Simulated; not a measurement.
Take ZrSiO₄ (space group I4_1/amd, No. 141; a = 6.6232 Å, c = 5.9891 Å) as the base.

All numbers come from plane-wave PAW DFT at the r2SCAN level (unnamed code 500 eV), spin-orbit coupling left out, earlier PAW set.

Before the change:

The smallest direct gap is 5.46 eV and the volume per atom is 10.95 Å³.

One thing is altered: a hydrostatic pressure of 9 GPa.

Task: Predict the new smallest direct gap.

Result: The smallest direct gap goes up by 0.283 eV to 5.75 eV.

Task: What happens to the valence-band top at Γ?

Result: The valence-band top at Γ (three highest levels, from the VBM) comes out as 0.00, -0.53, -0.53 eV.

Task: Predict the new volume per atom.

Result: The volume per atom decreases by 0.40 Å³ (10.95 Å³ → 10.55 Å³).

Load acts through the strain it causes; cell and atoms are relaxed under it. Stability against distortions was not tested. No other phases were tried under pressure.
